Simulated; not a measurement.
Take PbTiO$_{3}$ in the cubic perovskite structure (space group Pm-3m, No. 221; a = 3.919 Å) as the base.

Level of theory: PBEsol, no SOC.

One change was made to it. Results:

```json
[
 {"quantity": "band gap", "base": "1.57 eV", "after": "1.56 eV"},
 {"quantity": "lattice parameter a", "base": "3.919 Å", "after": "3.913 Å"}
]
```

Problem. What was done to the base?
A. pressure −1 GPa
B. pressure 2.1 GPa
C. pressure 0.9 GPa

Solution. C, pressure 0.9 GPa. For comparison, the lattice parameter a in the other runs: pressure −1 GPa gives 3.926 Å; pressure 2.1 GPa gives 3.905 Å.

With Pb present, leaving out spin-orbit coupling can change the band edges. Load acts through the strain it causes; cell and atoms are relaxed under it. Stability against distortions was not tested. The final runs are not spin-polarised. Many cubic perovskites are stable only at high temperature; tilts and polar distortions were not tested. This is not the structure that PbTiO3 has at room temperature and ambient pressure.
